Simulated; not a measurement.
Cl on the 1x1 (100) surface of rock-salt ZrC (cut with top plane C + Zr), one in a 2x2 cell, energies for each (44.3 Å²). Energies are against ½ Cl2(g), without zero-point or thermal terms; each row is named by its start.

Host crystal: rock-salt ZrC, a metal or without a clear band gap (PBE).

Calculation: PBE (plane waves to 420 eV, PAW).

Set-up: 33 atoms, 7.0 Å thick at the start under the adsorbate (thin: gaps and levels are the slab's own); mesh 4x4x1; 0.1 eV smearing; dipole correction on; 16 atoms held, the rest relaxed; each run with such symmetry as its start has; no spin, no spin-orbit, no U, no dispersion correction.

A negative adsorption energy means that the adsorbate is more stable on the surface than in its reference. Starts that drift may end in the same place. Heights count from the host atoms within 0.3 Å of the top one.

```csv
starting site,E_ads (eV),height (Å),nearest host atom (Å),bonded to,Δ work function (eV),lateral drift (Å)
top C,-0.86,1.91,C 1.89,C + 4 Zr,-0.15,0.0
top Zr,-1.48,2.63,Zr 2.44,Zr,1.95,0.0
hollow C-C-Zr-Zr,-1.44,2.27,Zr 2.73,2 Zr,1.36,0.0
bridge C-Zr (span 2.4 Å),-1.48,2.64,Zr 2.44,Zr,1.96,1.2
```
